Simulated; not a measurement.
```yaml
crystal:
  lattice:
    - [3.15398, 0.00000, 0.00000]
    - [-1.57699, 2.73143, 0.00000]
    - [0.00000, 0.00000, 32.16100]
  atoms:
    - { symbol: S, position: [0.66667, 0.33333, 0.27038] }
    - { symbol: Mo, position: [0.33333, 0.66667, 0.31914] }
    - { symbol: S, position: [0.66667, 0.33333, 0.36806] }
    - { symbol: In, position: [0.66667, 0.33333, 0.46451] }
    - { symbol: In, position: [0.00000, 0.00000, 0.55558] }
    - { symbol: In, position: [0.33333, 0.66667, 0.64534] }
    - { symbol: In, position: [0.66667, 0.33333, 0.73639] }
```

Computed with PBE+D3(BJ) (plane waves to 420 eV, PAW). No spin–orbit coupling; the runs are not spin-polarised. Its k-point mesh 15×15×1, Fermi–Dirac width 0.05 eV. A dipole correction is on.

Name the layers and their stacking, and give its binding and band alignment.

In-slab (1×1) on MoS2 (1×1), started at parallel, shifted by (2/3,1/3) (MoS2 trigonal-prismatic (1H); facing In atop S, held by symmetry; layers strained to one cell); the local minimum reached from a spacing of 2.9 Å, and another start can end elsewhere.
| Quantity | Result |
|---|---|
| step of the vacuum level across the stack (top less bottom) | -0.52 eV |
| in-plane strain of In-slab against the same thin slab relaxed alone | -4.7 % |
| interaction energy of the frozen layers | -35.6 meV/Å² |
| interaction energy without the D3 term at this geometry | +0.3 meV/Å² |
| work functions of the lower and upper faces | 4.40 and 3.88 eV |
| electron and hole barriers of MoS2, by shifting the isolated sheet's edges rigidly with the potential inside it | 0.23 and 1.55 eV |
| work function of the free In-slab face | 3.85 eV |
| electron barrier by the Schottky–Mott rule, from the layers frozen as in the stack | -0.28 eV |
